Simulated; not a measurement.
Consider Nb2O5 (space group C2, No. 5; a cell from a computed database, its experimental status unchecked).

```
Nb2O5
1.0
    2.98017    -2.54471     0.00000
    2.98017     2.54471     0.00000
   -2.67249     0.00000     5.08261
Nb O
2 5
Direct
  0.76620   0.85137   0.70741
  0.14863   0.23380   0.29259
  0.72294   0.27706   0.50000
  0.21817   0.63753   0.65090
  0.36247   0.78183   0.34910
  0.11215   0.24253   0.95959
  0.75747   0.88785   0.04041
```

Cartesian axes are those of the cell as printed.

Computed with PBEsol, without spin-orbit coupling.

For the base:

| Item | Result |
|---|---|
| Width of the top valence band | 0.89 eV |
| Valence-band top at Γ | 0.00, -1.08, -1.54 eV |

Now apply this change: the cell is stretched by 4.46 % along z with no lateral relaxation, atoms relaxed at fixed cell.

Question: Estimate the effect on the width of the top valence band, largest internal atomic displacement and valence-band top at Γ.

Answer: The width of the top valence band decreases by 0.274 eV (0.89 eV → 0.61 eV); the largest internal atomic displacement amounts to 0.034 Å; the valence-band top at Γ (three highest levels, from the VBM) changes from 0.00, -1.08, -1.54 eV to 0.00, -0.92, -1.33 eV.

The levels and masses belong to the bands next to the band gap. The cells carry an imposed strain or load. Whether these cells are dynamically stable was not tested.
